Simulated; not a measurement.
Take Ni3Si in the Cu3Au type structure (space group Pm-3m, No. 221; a = 3.5070 Å; not spin-polarised; relaxed with 0.1 eV smearing) as the base. Axes: x, y, z lie along the cube axes.

(Cell as relaxed with PBE.)

Levels (PAW): PBE (420 eV, without spin-orbit coupling); PBEsol (420 eV, spin-orbit coupling left out).

Each level relaxes its own structure.

| base | PBE | PBEsol |
|---|---|---|
| volume per atom | 10.78 Å³ | 10.37 Å³ |
| lattice parameter a | 3.507 Å | 3.462 Å |
| band gap | zero | zero |

Modification: biaxial strain +0.77 %, plane normal [001], relaxed out of plane (Cartesian); in-plane vectors clamped, the third vector and the atoms free.

| quantity | PBE | PBEsol |
|---|---|---|
| volume per atom | 10.87 Å³ | [?] |
| energy relative to the base (free energy F) | +1.2 meV/atom | [?] |
| pressure (mean of the normal stresses, compression positive) | -1.6 GPa | [?] |

Question: Given the PBE results, estimate those of PBEsol.

Answer: 
- volume per atom, PBEsol: 10.45 Å³
- energy relative to the base (free energy F), PBEsol: +1.3 meV/atom
- pressure (mean of the normal stresses, compression positive), PBEsol: -1.7 GPa

PBE's volume per atom lies 0.42 Å³ above PBEsol's (4.0 %); PBE's pressure lies 0.18 GPa above PBEsol's. Neither level is exact; PBEsol is the comparison here, not a measurement.

No phonon test of stability was made. Seeded moments were not kept for the base. The final runs are not spin-polarised. The zero or small gap of Ni3Si can change with the level of theory.
